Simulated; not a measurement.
Reference: CdTe (F-43m), r2SCAN with spin-orbit coupling, rigid bands (plane waves, PAW); axes and stresses refer to this cell.

```xyz
2
Lattice="0.0000 3.2446 3.2446 3.2446 0.0000 3.2446 3.2446 3.2446 0.0000" Properties=species:S:1:pos:R:3 pbc="T T T"
Cd     0.0000     0.0000     0.0000
Te     1.6223     1.6223     1.6223
```

band gap: 1.01 eV
Seebeck coefficient, n-type 1e19 cm⁻³: -64 μV/K
hole conductivity mass: 0.54 mₑ

Question: After one change the values are band gap 0.90 eV; Seebeck coefficient, n-type 1e19 cm⁻³ -64 μV/K; hole conductivity mass 0.33 mₑ. Name the change that produced these shifts.
(A) uniaxial stress along [111] of 0.5 GPa (compression positive)
(B) hydrostatic pressure of -1.5 GPa (compression positive)
(C) uniaxial stress along [110] of -0.5 GPa (compression positive)
(D) uniaxial stress along [001] of 1.5 GPa (compression positive)

Answer: D, uniaxial stress along [001] of 1.5 GPa (compression positive)

Masses are for dilute carriers at 300 K, harmonic means over directions unless an axis is named. Seebeck coefficients are for the stated density at 300 K, with one relaxation time for all states and whether or not that doping can be reached. Stresses and pressures are the targets of the relaxation.  The structure type is held under load, also where the real crystal would transform.
